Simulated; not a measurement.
## Os: response to strain

Take Os in the hcp (Mg type) structure (space group P6_3/mmc, No. 194; relaxed with 0.1 eV smearing) as the base.

```
Os
1.0
    2.75433     0.00000     0.00000
   -1.37717     2.38532     0.00000
    0.00000     0.00000     4.34739
Os
2
Direct
  0.66667   0.33333   0.75000
  0.33333   0.66667   0.25000
```

Cartesian axes are those of the cell as printed.

Strains are applied to the cell and any free atomic positions relax.

Computed with DFT with PBE, PAW potentials and a 420 eV plane-wave cutoff, no SOC.

Candidates:
(a) tensor shear ε_xz = +0.86 %
(b) tensor shear ε_xz = +1.14 %
(c) tensor shear ε_xz = +1.43 %
(d) tensor shear ε_xz = +1.71 %
(e) tensor shear ε_xz = +2.00 %

Notes on the quantities. energy relative to the base: free energy F.

Order them by energy relative to the base, highest first.

(e) tensor shear ε_xz = +2.00 % (+18 meV/atom), (d) tensor shear ε_xz = +1.71 % (+13 meV/atom), (c) tensor shear ε_xz = +1.43 % (+9.3 meV/atom), (b) tensor shear ε_xz = +1.14 % (+5.9 meV/atom), (a) tensor shear ε_xz = +0.86 % (+3.4 meV/atom)

Stability against distortions was not tested. All final runs are without spin polarisation.
